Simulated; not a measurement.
A periodic model of amorphous Mo$_{16}$Si$_{32}$: The frame is taken from the quench, at a set temperature of 300 K (mean kinetic temperature of the stretch 320 K), run with the CHGNet potential and a short-range wall. The volume is set by the preparation, not predicted. It is a model cell: composition and starting density were chosen by hand, and all elements were melted together. Levels lie close to the Fermi energy in this frame, and no moments were tried. The stretch lasted under a few ps.

```xyz
48
Lattice="8.9561 0.0000 0.0000 0.0000 8.9561 0.0000 0.0000 0.0000 8.9561" Properties=species:S:1:pos:R:3 pbc="T T T"
Mo     6.7794     6.3718     2.5502
Mo     7.9117     0.1288     8.5224
Mo     3.9850     7.9955     7.3003
Mo     3.1411     0.8440     0.5574
Mo     8.8806     8.7506     3.7186
Mo     1.5200     6.6796     5.8376
Mo     7.6854     5.9104     5.1205
Mo     5.1543     5.7153     8.8902
Mo     2.5204     8.2062     2.9479
Mo     5.3463     3.3445     6.5458
Mo     2.5939     3.4476     5.7718
Mo     0.3408     3.4077     3.9833
Mo     2.6894     4.6261     1.4797
Mo     7.8721     2.2074     1.6518
Mo     4.5940     0.8835     4.9730
Mo     1.1934     2.7719     8.4474
Si     6.2062     7.9870     4.3607
Si     7.2298     1.7298     4.3169
Si     5.7139     1.8908     0.1605
Si     1.1873     5.6190     8.3652
Si     7.0066     8.8795     1.9884
Si     7.6978     2.5689     7.9685
Si     3.7728     7.3895     4.8768
Si     2.7409     7.1435     0.5655
Si     0.0902     4.7736     1.5427
Si     1.5386     2.4783     1.9645
Si     3.7221     5.4559     6.7668
Si     4.6276     0.8445     2.4906
Si     8.5269     8.2499     6.1191
Si     2.0257     1.4325     4.0334
Si     3.5570     3.3706     8.4379
Si     1.3401     8.3268     7.8450
Si     0.3792     1.8348     5.8803
Si     6.1993     0.9329     6.8103
Si     5.3920     5.2609     4.8347
Si     0.2443     4.4346     6.2992
Si     4.4595     6.0314     2.5183
Si     5.4718     3.8219     1.4236
Si     7.8728     6.5070     0.2022
Si     7.0737     4.0221     3.3284
Si     7.0715     4.7909     7.3611
Si     2.9118     1.3010     6.9606
Si     0.6528     6.2598     3.4323
Si     0.7408     0.2473     1.2991
Si     4.4927     3.1924     3.7324
Si     2.7518     5.2644     4.0277
Si     6.3965     7.2584     7.1329
Si     5.1200     8.3043     0.6652
```

Method: PBE, scalar-relativistic without spin-orbit coupling (plane waves to 420 eV, PAW). Sampling: one k-point at (1/4, 1/4, 1/4); Fermi-Dirac width 0.1 eV; no spin polarisation. One k-point is coarse where levels lie close to the Fermi energy, as here: forces can move by some tenths of an eV/Å on a denser mesh.

Task: What static pressure (without the ions' kinetic part) does the frame have on this sampling and cutoff?

Result: -4.3 kbar

Task: Give the DFT forces beside those of the CHGNet potential, and the mean absolute difference of the components.

Result: 
```csv
atom,Fx,Fy,Fz,Fx CHGNet,Fy CHGNet,Fz CHGNet
Mo1,1.20,0.73,-1.68,1.28,0.08,-1.02
Mo2,-0.44,-0.32,-0.84,-0.34,-0.52,-0.56
Mo3,-0.80,0.08,0.61,-0.22,-0.05,0.31
Mo4,1.15,0.55,-0.25,-0.30,0.31,-0.68
Mo5,-0.78,-0.29,0.81,-0.59,-0.10,0.55
Mo6,0.67,-1.47,0.65,0.45,-0.40,0.25
Mo7,0.59,1.05,0.47,0.15,1.10,0.27
Mo8,-0.19,0.36,0.04,-0.05,0.67,-0.06
Mo9,-0.04,-0.52,-0.28,0.31,-1.22,-0.08
Mo10,-0.30,0.25,0.92,-0.42,-0.52,0.13
Mo11,-0.24,-0.23,-0.52,-0.01,-0.34,-0.17
Mo12,0.78,-0.05,-0.26,0.51,0.32,-0.58
Mo13,-1.33,1.44,-0.34,-0.01,0.64,-0.11
Mo14,0.31,0.36,-0.34,0.28,0.78,-0.08
Mo15,0.29,0.20,-1.12,-0.43,0.64,-0.59
Mo16,-1.58,-0.56,-1.35,-0.99,0.15,-0.56
Si17,0.63,0.23,0.19,0.53,0.22,0.25
Si18,-0.50,-0.42,-0.23,-0.37,-0.21,-0.12
Si19,-0.84,-0.98,-0.53,-0.35,-0.52,-0.27
Si20,-0.19,-0.52,-0.08,-0.02,-0.52,-0.01
Si21,0.19,-0.01,0.09,0.01,0.01,0.24
Si22,0.24,0.61,-0.33,0.14,0.41,-0.18
Si23,0.50,0.07,0.79,0.36,-0.09,0.34
Si24,0.76,-0.25,0.40,0.46,-0.22,0.22
Si25,-0.55,-1.06,0.23,-0.41,-0.46,0.06
Si26,-0.19,0.29,-0.39,-0.11,-0.27,-0.40
Si27,0.19,0.24,0.34,0.11,0.36,0.01
Si28,0.07,0.18,0.68,0.05,0.15,0.58
Si29,-0.23,-0.15,0.51,-0.42,0.02,0.17
Si30,0.44,-0.16,1.03,0.50,0.12,0.94
Si31,1.20,0.26,-1.01,0.80,0.14,-0.61
Si32,0.42,0.10,0.03,0.50,0.11,-0.09
Si33,0.35,-0.40,0.53,0.23,-0.29,0.69
Si34,-0.26,-0.43,0.31,-0.13,-0.16,0.05
Si35,-0.94,0.50,-0.56,-0.59,-0.03,-0.29
Si36,1.76,-0.27,0.82,0.91,-0.48,0.84
Si37,-0.86,1.43,-0.17,-0.96,0.82,-0.14
Si38,0.50,0.50,1.37,0.09,0.17,0.81
Si39,-0.59,0.09,-0.02,-0.43,-0.20,-0.09
Si40,-0.57,0.12,-0.15,-0.66,-0.08,-0.12
Si41,-0.25,1.20,0.49,0.12,0.70,0.56
Si42,0.13,-0.22,0.28,-0.14,0.04,0.17
Si43,-0.97,0.48,-0.58,-0.40,0.35,-0.69
Si44,-0.36,0.05,-0.41,0.15,0.11,0.01
Si45,-0.30,-0.09,0.81,-0.08,-0.32,0.70
Si46,-0.09,-1.26,0.17,-0.29,-0.30,-0.26
Si47,0.26,-0.06,-0.12,0.42,0.11,0.05
Si48,0.76,-1.65,-0.95,0.35,-1.21,-0.44
```
(forces in eV/Å)
Mean absolute difference 0.294 eV/Å against an r.m.s. DFT component of 0.66 eV/Å.
